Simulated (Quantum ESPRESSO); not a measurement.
A self-consistent single point of Zr2Al3Zn (R-3m, 6 atoms in the cell) with Quantum ESPRESSO

Method: PBEsol, PseudoDojo standard norm-conserving (PBESOL) pseudopotentials (plane waves; Quantum ESPRESSO).

The input file:

```fortran
&CONTROL
    calculation = 'scf',
    prefix = 'scf',
    outdir = './out',
    pseudo_dir = './',
    tprnfor = .true.,
    tstress = .true.,
/
&SYSTEM
    ibrav = 5,
    A = 5.2370819297,
    cosAB = 0.486666776303,
    nat = 6,
    ntyp = 3,
    ecutwfc = 85,
    occupations = 'smearing',
    smearing = 'marzari-vanderbilt',
    degauss = 0.0099958,
/
&ELECTRONS
    conv_thr = 1.0d-10,
    mixing_beta = 0.3,
/
ATOMIC_SPECIES
Zr    91.2240  Zr.upf
Al    26.9815  Al.upf
Zn    65.3800  Zn.upf
ATOMIC_POSITIONS {crystal}
Zr    0.6245130000    0.6245130000    0.6245130000
Zr    0.3754870000    0.3754870000    0.3754870000
Al    0.0000000000    0.5000000000    0.0000000000
Al    0.0000000000    0.0000000000    0.5000000000
Al    0.5000000000    0.0000000000    0.0000000000
Zn    0.0000000000    0.0000000000    0.0000000000
K_POINTS {automatic}
5 5 5  0 0 0
```

Output (repeated stretches shortened):

```
     G-vector sticks info
     --------------------
     sticks:   dense  smooth     PW     G-vecs:    dense   smooth      PW
     Sum        2315    2315    653                73901    73901   11113

     bravais-lattice index     =            5
     lattice parameter (alat)  =       9.8967  a.u.
     unit-cell volume          =     698.9793 (a.u.)^3
     number of atoms/cell      =            6
     number of atomic types    =            3
     number of electrons       =        53.00
     number of Kohn-Sham states=           32
     kinetic-energy cutoff     =      85.0000  Ry
     charge density cutoff     =     340.0000  Ry
     scf convergence threshold =      1.0E-10
     mixing beta               =       0.3000
     number of iterations used =            8  plain     mixing
     Exchange-correlation= PBESOL
                           (   1   4  10   8   0   0   0)

     crystal axes: (cart. coord. in units of alat)
               a(1) = (   0.506623  -0.292499   0.811035 )
               a(2) = (   0.000000   0.584998   0.811035 )
               a(3) = (  -0.506623  -0.292499   0.811035 )

     reciprocal axes: (cart. coord. in units 2 pi/alat)
               b(1) = (  0.986928 -0.569803  0.410997 )
               b(2) = (  0.000000  1.139606  0.410997 )
               b(3) = ( -0.986928 -0.569803  0.410997 )

     ./Zr.upf
     Pseudo is Norm-conserving + core correction, Zval = 12.0
     Using radial grid of 1604 points,  6 beta functions with:

     ./Al.upf
     Pseudo is Norm-conserving + core correction, Zval =  3.0
     Using radial grid of 1876 points,  6 beta functions with:

     ./Zn.upf
     Pseudo is Norm-conserving + core correction, Zval = 20.0
     Using radial grid of 1312 points,  6 beta functions with:

     atomic species   valence    mass     pseudopotential
     Zr               12.00    91.22400     Zr( 1.00)
     Al                3.00    26.98150     Al( 1.00)
     Zn               20.00    65.38000     Zn( 1.00)

     12 Sym. Ops., with inversion, found

   Cartesian axes

     site n.     atom                  positions (alat units)
         1        Zr     tau(   1) = (   0.0000000  -0.0000000   1.5195058  )
         2        Zr     tau(   2) = (   0.0000000  -0.0000000   0.9135994  )
         3        Al     tau(   3) = (   0.0000000   0.2924988   0.4055175  )
         4        Al     tau(   4) = (  -0.2533114  -0.1462494   0.4055175  )
         5        Al     tau(   5) = (   0.2533114  -0.1462494   0.4055175  )
         6        Zn     tau(   6) = (   0.0000000   0.0000000   0.0000000  )

     number of k points=    19  Marzari-Vanderbilt smearing, width (Ry)=  0.0100
                       cart. coord. in units 2pi/alat
        k(    1) = (   0.0000000   0.0000000   0.0000000), wk =   0.0160000
        k(    2) = (  -0.1973855  -0.1139606   0.0821995), wk =   0.0960000
        k(    3) = (  -0.3947711  -0.2279212   0.1643990), wk =   0.0960000
   [... 16 lines left out ...]

     Dense  grid:    73901 G-vectors     FFT dimensions: (  60,  60,  60)

     Initial potential from superposition of free atoms

     starting charge      52.9885, renormalised to      53.0000

     Self-consistent Calculation

     iteration #  1     ecut=    85.00 Ry     beta= 0.30
     Davidson diagonalization with overlap
     ethr =  1.00E-02,  avg # of iterations =  3.1

     Threshold (ethr) on eigenvalues was too large:
     Diagonalizing with lowered threshold

     Davidson diagonalization with overlap
     ethr =  4.92E-04,  avg # of iterations =  4.9

     total energy              =    -634.33092342 Ry
     estimated scf accuracy    <       0.25410021 Ry

     iteration #  2     ecut=    85.00 Ry     beta= 0.30
     Davidson diagonalization with overlap
     ethr =  4.79E-04,  avg # of iterations =  2.1

     total energy              =    -634.37576559 Ry
     estimated scf accuracy    <       0.02523497 Ry

     iteration #  3     ecut=    85.00 Ry     beta= 0.30
     Davidson diagonalization with overlap
     ethr =  4.76E-05,  avg # of iterations =  5.7

     total energy              =    -634.37435085 Ry
     estimated scf accuracy    <       0.00907236 Ry

   [... 8 blocks of this kind left out ...]

     iteration # 12     ecut=    85.00 Ry     beta= 0.30
     Davidson diagonalization with overlap
     ethr =  3.33E-11,  avg # of iterations =  1.9

     total energy              =    -634.37500809 Ry
     estimated scf accuracy    <          3.1E-09 Ry

     iteration # 13     ecut=    85.00 Ry     beta= 0.30
     Davidson diagonalization with overlap
     ethr =  5.85E-12,  avg # of iterations =  4.2

     End of self-consistent calculation

          k = 0.0000 0.0000 0.0000 (  9263 PWs)   bands (ev):

  -113.9404 -68.3029 -68.2135 -68.2135 -36.4738 -36.3861 -14.6519 -14.6315
   -14.6315 -14.4040 -14.4040 -14.3688   2.3026   4.6433   4.6433   4.7472
     4.9189   4.9189   8.3734   9.3706   9.3706   9.5781   9.6509   9.7000
     9.7000   9.8718   9.8718  13.2584  14.5352  14.7491  14.7491  15.1773

          k =-0.1974-0.1140 0.0822 (  9274 PWs)   bands (ev):

  -113.9404 -68.3030 -68.2135 -68.2135 -36.4680 -36.3919 -14.6614 -14.6416
   -14.6335 -14.4046 -14.3939 -14.3601   2.6138   4.6326   4.6406   4.7646
     4.9033   4.9135   7.1384   8.7684   8.8629   8.9244   9.7331  10.0100
    10.5928  10.7115  11.2163  13.7664  14.5937  14.6479  14.8049  14.8529

   [... 17 blocks of this kind left out ...]

     the Fermi energy is    11.9838 ev

!    total energy              =    -634.37500809 Ry
     estimated scf accuracy    <          5.0E-11 Ry
     smearing contrib. (-TS)   =       0.00055864 Ry
     internal energy E=F+TS    =    -634.37556673 Ry

     The total energy is F=E-TS. E is the sum of the following terms:
     one-electron contribution =    -423.99374796 Ry
     hartree contribution      =     229.79953804 Ry
     xc contribution           =     -90.94207323 Ry
     ewald contribution        =    -349.23928359 Ry

     convergence has been achieved in  13 iterations

     Forces acting on atoms (cartesian axes, Ry/au):

     atom    1 type  1   force =    -0.00000000    0.00000000    0.00028042
     atom    2 type  1   force =     0.00000000    0.00000000   -0.00028042
     atom    3 type  2   force =    -0.00000000   -0.00000000    0.00000000
     atom    4 type  2   force =     0.00000000   -0.00000000    0.00000000
     atom    5 type  2   force =     0.00000000    0.00000000    0.00000000
     atom    6 type  3   force =    -0.00000000    0.00000000    0.00000000

     Total force =     0.000397     Total SCF correction =     0.000005

          total   stress  (Ry/bohr**3)                   (kbar)     P=      -20.82
  -0.00013348   0.00000000   0.00000000          -19.64        0.00        0.00
   0.00000000  -0.00013348  -0.00000000            0.00      -19.64       -0.00
   0.00000000  -0.00000000  -0.00015757            0.00       -0.00      -23.18

   JOB DONE.
```

The run converged in 13 iterations.

The starting cell comes from a database of computed structures (which also holds hypothetical and non-ambient phases and stackings), without a prior relaxation at this level.

Cost on one core of a shared machine: roughly 2 min.
